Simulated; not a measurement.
**The (101) (indexed on the two-atom tetragonal cell) surface of TiAl in its 1x1 cell (cut with top plane Al + Ti, bottom plane Al + Ti), outermost plane spacing 2.32 Å in the ideal cut**

Calculation: PBE (plane waves to 420 eV, PAW).

Set-up: 10 atoms, Al5Ti5, 9.3 Å thick at the start (thin: gaps and levels are the slab's own); mesh 13x8x1; 0.1 eV smearing; dipole correction on; all atoms relaxed; held to the start's symmetry, so lower structures may exist; no spin, no spin-orbit, no U.

```
Quantity                                                     Value
-----------------------------------  -----------------------------
surface energy (mean of both faces)                     107 meV/Å²
surface energy before relaxation                         1.74 J/m²
work function of the top face                              4.30 eV
energy released by relaxation                             0.059 eV
cost                                 around 4 core-minutes (rough)
```
